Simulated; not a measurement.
Point defect B on the C site (B_C) in diamond

All values below come from PBE, PAW (plane waves to 420 eV). The supercell holds 216 host sites (3×3×3 repeats of a cell of 8 atoms), with a 2×2×2 shifted k-point sampling for the final energies. Site at the start: the C site. Finite-size correction: monopole term and site-potential alignment. Dielectric constants: PBE linear response of the host. Host gap at this level: 4.13 eV. Finite-size and sampling errors can reach tenths of an eV here. Levels are measured in PBE's own, too narrow, gap. Spin–orbit coupling is left out. Each state is the lowest found from its start.

Formation energies E_f are given with the Fermi level at the valence-band maximum. Chemical conditions: impurity bounded by its compound with the host (Δμ(C) = 0.14 eV, Δμ(B) = -0.16 eV, bounded by B4C (Cm); only phases computed here count, gases as isolated molecules at 0 K). Reference phases: B: alpha boron, C: graphite.

Charges with a result: +1, 0, −1. Others weren't obtained, and one of them could lie lower, also by skipping a charge.

```json
[
 {"charge": "+1†", "moment (μB)": "not spin-polarised", "point group": "–", "largest move off a lattice site (Å)": "0.05", "image correction with alignment (eV)": "0.10", "E_f, impurity bounded by its compound with the host (eV)": "–"},
 {"charge": "0*", "moment (μB)": "quenched", "point group": "near Td", "largest move off a lattice site (Å)": "0.05", "image correction with alignment (eV)": "–", "E_f, impurity bounded by its compound with the host (eV)": "–"},
 {"charge": "−1", "moment (μB)": "not spin-polarised", "point group": "Td", "largest move off a lattice site (Å)": "0.04", "image correction with alignment (eV)": "0.32", "E_f, impurity bounded by its compound with the host (eV)": "1.67"}
]
```

* At this level the carrier isn't localised at the defect: at charge 0 holes occupy the valence band. Such a state is shallow or no state of the defect, and this cell gives it no level.

† Not settled in this cell, so no level is given: charge +1: a level filled in part, carriers not clearly localised, level within 0.1 eV of a band edge or past it.

Point groups are those of the whole cell at tolerances of 0.03 and 0.1 Å ("near" where only the looser one holds); none is given for unsettled states.

Starting moments that weren't kept: charge 0 began with 1 μB and ended with 0.0.

Flagged in the runs: a doubtful potential alignment.

All states together cost roughly 60 core-minutes.
